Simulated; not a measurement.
Consider interstitial H in wurtzite AlN, charge state +1. The step: a direct jump of one H atom; the atom moves 1.25 Å along (-0.40, 0.00, 0.00) of the unit cell; the moving atom starts with neighbours 2 Al at 2.01, Al at 2.04; N at 1.04 Å and ends with 2 Al at 2.01, Al at 2.04; N at 1.04 Å. DFT values are from the program (plane-wave PAW, 420 eV unless said) in a cell of 72 host sites, spin-restricted, static, with no finite-size correction. The charge state is imposed; whether it is stable for some Fermi level was not computed. Sites that were not tried may lie lower. The start lies 0.15 eV above the lowest site run (PBE). For the PBE band: the saddle point's order was not checked, and it lies on a symmetry element of the cell, where a band can be held.

| Level | Forward barrier (eV) | Cost of the band or of the saddle's single point |
|---|---|---|
| CHGNet universal potential (has no charge state), its own band | 0.48 | - |
| PBE, the Γ point alone, band relaxed | 0.77 | about 2.9 core-minutes (a rough figure) |
| PBE, a 2×2×2 k-point mesh shifted by half a step along c, same geometries | 0.72 | very roughly 40 core-seconds |
| r2SCAN at 500 eV, the Γ point alone, same geometries | ___ | very roughly 30 core-seconds |

Q: Some entries are withheld; supply them.

A: 
- r2SCAN at 500 eV, the Γ point alone, same geometries, Forward barrier (eV): 0.87

The program is a quantum-chemistry and plane-wave code.
